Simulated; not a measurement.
A structure of (MgO)5/(ScN)5 rock salt (001) superlattice on ScN off equilibrium:

```
CELL_PARAMETERS angstrom
      3.19008     0.00000     0.00000
      0.00000     3.19008     0.00000
      0.00000     0.00000    21.41139
ATOMIC_POSITIONS crystal
  Mg 0.00000 0.00000 0.00000
  O  0.50000 0.50000 0.00000
  Mg 0.50000 0.50000 0.09465
  O  0.00000 0.00000 0.09465
  Mg 0.00000 0.00000 0.18930
  O  0.50000 0.50000 0.18930
  Mg 0.50000 0.50000 0.28395
  O  0.00000 0.00000 0.28395
  Mg 0.00000 0.00000 0.37860
  O  0.50000 0.50000 0.37860
  Sc 0.50000 0.50000 0.47860
  N  0.00000 0.00000 0.47860
  Sc 0.00000 0.00000 0.58395
  N  0.50000 0.50000 0.58395
  Sc 0.50000 0.50000 0.68930
  N  0.00000 0.00000 0.68930
  Sc 0.00000 0.00000 0.79465
  N  0.50000 0.50000 0.79465
  Sc 0.50000 0.50000 0.90000
  N  0.00000 0.00000 0.90000
```

Calculation: PBE (plane waves to 420 eV, PAW). Scalar-relativistic, without spin–orbit coupling. Its k-point mesh 10×10×2, Fermi–Dirac width 0.01 eV.

Q: What forces act on the atoms (eV/Å, in the order given), and what is the pressure?

A: 
```
atom     Fx     Fy      Fz
----  -----  -----  ------
Mg1   0.000  0.000  -0.240
O2    0.000  0.000   0.392
Mg3   0.000  0.000   0.026
O4    0.000  0.000  -0.004
Mg5   0.000  0.000   0.000
O6    0.000  0.000   0.000
Mg7   0.000  0.000  -0.026
O8    0.000  0.000   0.004
Mg9   0.000  0.000   0.240
O10   0.000  0.000  -0.392
Sc11  0.000  0.000   0.402
N12   0.000  0.000   0.150
Sc13  0.000  0.000  -0.045
N14   0.000  0.000  -0.030
Sc15  0.000  0.000   0.000
N16   0.000  0.000   0.000
Sc17  0.000  0.000   0.045
N18   0.000  0.000   0.030
Sc19  0.000  0.000  -0.402
N20   0.000  0.000  -0.150
```

Pressure: -2.38 GPa.
